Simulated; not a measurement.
## What biaxial strain +4.47 %, plane normal [001], relaxed out of plane does to PbI2

Take PbI₂ in the CdI2 type structure (space group P-3m1, No. 164; a = 4.560 Å, c = 7.054 Å) as the base. Axes: x lies along a and z along c of the hexagonal cell.

The change: tensile biaxial strain of 4.47 % in the plane normal to [001], as in epitaxy on a mismatched substrate; the out-of-plane cell vector and the atoms relax.

Calculations: unnamed code, r2SCAN+rVV10, PAW, cutoff 500 eV, no SOC. k-mesh 8×8×5 (Γ-centred); smearing 0.05 eV (Fermi–Dirac).

The volume per atom rises by 1.80 Å³, from 42.34 Å³ to 44.14 Å³ and the space group is still P-3m1 (No. 164). The shortest interatomic distance increases by 0.0316 Å (3.236 Å → 3.267 Å) and the band gap shrinks by 0.23 eV (2.58 eV → 2.35 eV). The gap character goes from direct at A to indirect, H → A and the smallest direct gap drops by 0.07 eV (2.58 eV → 2.51 eV). The electron mass changes from 1.3 mₑ along k, 0.24 mₑ across (at A) to 1.9 mₑ along k, 0.27 mₑ across (at A) and the out-of-plane strain comes out as -4.48 %. The ratio −ε⊥/ε∥ amounts to 1.00 and the mean in-plane stress (compression positive) amounts to -1.1 GPa.

With I and Pb present, leaving out spin-orbit coupling can change the band edges. Masses are band curvatures over ±0.01 Å⁻¹ around the edge. Along k means along the line from Γ to the band edge. Whether these cells are dynamically stable was not tested.
